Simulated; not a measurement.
Input for Mg-slab alone, frozen as in the stack:

Input:
```yaml
crystal:
  lattice:
    - [3.28228097, 0.0, 0.0]
    - [-1.641140485, 2.842538702, 0.0]
    - [0.0, 0.0, 31.92]
  atoms:
    - { symbol: Mg, position: [0.0, 0.0, 0.473320405] }
    - { symbol: Mg, position: [0.333333333, 0.666666667, 0.551413598] }
    - { symbol: Mg, position: [0.0, 0.0, 0.63035897] }
    - { symbol: Mg, position: [0.333333333, 0.666666667, 0.710843831] }
  symmetry: { detect: true }
basis:
  ecutwfc: 420
  ecutrho_ratio: 4
  xc_grid: 2
kpoints:
  mp_grid: { grid: [15, 15, 1] }
hamiltonian:
  xc: pbe
  dispersion: none
  pseudopotentials: { kind: paw }
scf:
  n_extra_bands: 14
  occupations: { method: fermi_dirac, width: 0.05 }
output:
  forces: true
  eigenvalues: true
efield:
  axis: 3
  dipole_correction: true
```

All values below come from PBE (plane waves to 420 eV, PAW). No spin–orbit coupling. Its k-point mesh 15×15×1, Fermi–Dirac width 0.05 eV. A dipole correction is on.

**Question.** Write the closing report of this run, without the band table and long remarks, to eight decimals at most.

**Answer.** 
```
SCF converged after 6 iterations
Free energy (F): -7694.518640 eV
Harris-Foulkes:  -7694.518640 eV  (|F-HF|=1.48e-9)
Internal energy: -7694.505932 eV  (E = F + TS)
E sigma→0 (E₀):  -7694.512286 eV
Entropy (-TS):   -0.012708 eV (-3.177 meV/atom)
Fermi energy:    -0.817109 eV
Dipole field:    D = 0.000181 V/Å  (p = 0.000297 e·Å, saw-weighted, corrected)
Work function:   Φ+ = 3.7828 eV   Φ− = 3.7886 eV
Levels:          The Fermi level and band energies are counted from a zero that moves with the ramp; work functions are not
--- Per-component energies (eV) ---
  E_band       = -1690.597503
  E_kinetic    = 297.040248
  E_local      = -45949.147128  (includes V_loc(G=0)·N_el)
  E_nonlocal   = 383.130395
  E_hartree    = 21918.686899
  E_xc         = -111.801864
  E_vxc        = -144.137939  (∫ρ·V_xc dr)
  E_paw        = -1170.896278  (= ΣΔE_a)
  E_vpaw       = -114.832443  (= ΣTr[D̂ρ^β])
  E_aug_tail   = -0.000011  (compensation charges beyond the density's cutoff)
  E_efield     = 0.000000  (sawtooth field / dipole correction)
  E_vefield    = 0.000138  (∫n·V_field dr)
  E_ewald      = 16938.481808
  E_smearing   = -0.012708  (= −TS)
  E_closure    = 0.000000  (closes the sum)
  Σ components = -7694.518640   (vs F -7694.518640, Δ=0.00e0)
--- Forces (eV/Å), atoms counted from 1 ---
  atom   1  Mg     0.00000000     0.00000000    -0.16459344
  atom   2  Mg     0.00000000    0.00000000     0.08357954
  atom   3  Mg     0.00000000     0.00000000     0.01953655
  atom   4  Mg     0.00000000    0.00000000     0.06147530
  max |Σ_I F_I| component: 2.05e-6 eV/Å
```

Cost: around 11 core-seconds (rough).
